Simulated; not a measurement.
**Bi2Te3: pressure series**

Start from Bi2Te3 in the Bi2Te3 type structure (space group R-3m, No. 166; a = 4.315 Å, c = 29.619 Å (hexagonal axes)).

Cell and atoms are relaxed at each pressure.

Method: PBEsol-D3(BJ), no SOC.

Notes on the quantities. enthalpy: H = E + PV relative to the base's energy.

```tsv
variant	enthalpy	density
base	–	8.35 g/cm³
pressure −1 GPa	-0.20 eV/atom	(withheld)
pressure 0.3 GPa	+0.06 eV/atom	8.40 g/cm³
pressure 0.7 GPa	+0.14 eV/atom	8.47 g/cm³
pressure 1.5 GPa	+0.29 eV/atom	(withheld)
pressure 3 GPa	+0.58 eV/atom	(withheld)
pressure 5 GPa	+0.95 eV/atom	9.07 g/cm³
pressure 7.5 GPa	+1.40 eV/atom	(withheld)
pressure 10 GPa	+1.84 eV/atom	9.66 g/cm³
```

**Question.** What belongs in the blanks?

**Answer.** 
- pressure −1 GPa, density: 8.17 g/cm³
- pressure 1.5 GPa, density: 8.59 g/cm³
- pressure 3 GPa, density: 8.81 g/cm³
- pressure 7.5 GPa, density: 9.37 g/cm³

The mesh was chosen for an insulator and is coarse for the gapless case. Load acts through the strain it causes; cell and atoms are relaxed under it. Stability against distortions was not tested. Competing high-pressure phases were not computed. All final runs are without spin polarisation.
